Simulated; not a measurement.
The parent structure is BPO4 (space group I-4, No. 82; a = 4.3785 Å, c = 6.6667 Å).

Levels (PAW): PBEsol (420 eV, no spin-orbit coupling); r2SCAN (500 eV, spin-orbit coupling left out).

The geometry is relaxed with PBEsol.

| Quantity | Value |
|---|---|
| PBEsol lowest conduction level above the VBM at special points | Γ 7.33 eV; N 8.89 eV; S 9.08 eV; S₀ 9.08 eV |
| PBEsol pressure | 0.00 GPa |
| PBEsol smallest direct gap | 7.53 eV |

### Question
Predict the lowest conduction level above the VBM at special points, pressure and smallest direct gap from r2SCAN.

### Answer
The lowest conduction level above the VBM at special points goes from Γ 7.33 eV; N 8.89 eV; S 9.08 eV; S₀ 9.08 eV to Γ 8.13 eV; N 9.91 eV; S 10.08 eV; S₀ 10.08 eV; the pressure goes from zero to -2.58 GPa; the smallest direct gap grows by 0.80 eV (7.53 eV → 8.33 eV).

Single points use the geometry relaxed with PBEsol. Their cutoffs differ, which shifts pressures a little. Stability against distortions was not tested.
